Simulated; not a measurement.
Terminations of the (111) surface of fcc Ir, measured from the surface 'clean 1x1'. Atoms come from or go to: Au: fcc Au, Bi: rhombohedral Bi, Co: hcp Co, ferromagnetic, F: ½ F2(g), Ga: alpha gallium, In: tetragonal indium, Ir: fcc Ir, Mg: hcp Mg, Ni: fcc Ni, ferromagnetic, Pt: fcc Pt, Ru: hcp Ru, Si: silicon, Zn: hcp Zn. ΔE is the energy of forming the row's surface from that one (negative: more stable at these reservoirs); the vacuum level's shift is aligned on the shared bottom. No zero-point or thermal terms. These are constructed structures in small cells; real faces may alloy, dewet or reconstruct in larger ones, and not all known structures of the face are among them. Slabs of about 11 Å, Fermi-Dirac smearing of 0.1 eV. Bottom of the slabs: a bare face, its two planes held. Relaxed from the named starts with such symmetry as they have, on meshes of like density; energies extrapolated to zero smearing; spin only where a row says so; no spin-orbit coupling, no U. Brackets mark spin-polarised runs, whose order is one that fits the cell. A dash marks a value that is undefined for that row (no clear gap, or no work function of a gapped slab) or was not read reliably on its mesh.

All values below come from PBE (plane waves to 420 eV, PAW).

```
surface                                                                              atoms added per 1x1  ΔE per 1x1 (eV)  shift of the vacuum level (eV)  work function (eV)
-----------------------------------------------------------------------------------  -------------------  ---------------  ------------------------------  ------------------
(√3x√3)R30° layer of F, one a cell, on the site that continues the host's stacking              +0.333 F            -0.67                            0.75                6.25
a pseudomorphic layer of In in the host's stacking                                                 +1 In                ?                           -1.85                3.65
a pseudomorphic layer of Co in the other hollow [spin, 2.1 μB a cell]                              +1 Co                ?                           -0.76                4.74
a pseudomorphic layer of Zn in the other hollow                                                    +1 Zn            -0.75                           -1.00                4.50
a layer of Ru in place of the second plane                                                  -1 Ir, +1 Ru            -0.16                           -0.20                5.29
a pseudomorphic layer of Si in the host's stacking                                                 +1 Si            -0.65                           -0.50                5.03
a pseudomorphic layer of Au in the host's stacking                                                 +1 Au            -0.26                           -0.18                5.31
a layer of Ni in place of the second plane [spin, 0.7 μB a cell]                            -1 Ir, +1 Ni                ?                            0.04                5.53
a layer of Pt in place of the second plane                                                  -1 Ir, +1 Pt             0.22                            0.16                5.65
(√3x√3)R30° layer of Bi, one a cell, on the site that continues the host's stacking            +0.333 Bi            -0.55                           -1.73                3.77
a pseudomorphic layer of Mg in the host's stacking                                                 +1 Mg            -0.56                           -1.38                4.12
a layer of Ga in place of the second plane                                                  +1 Ga, -1 Ir                ?                           -0.29                5.18
```

Task: Some entries are withheld; supply them.

Result: 
- a pseudomorphic layer of In in the host's stacking, ΔE per 1x1 (eV): 0.12
- a pseudomorphic layer of Co in the other hollow [spin, 2.1 μB a cell], ΔE per 1x1 (eV): 0.18
- a layer of Ni in place of the second plane [spin, 0.7 μB a cell], ΔE per 1x1 (eV): 0.00
- a layer of Ga in place of the second plane, ΔE per 1x1 (eV): -0.69
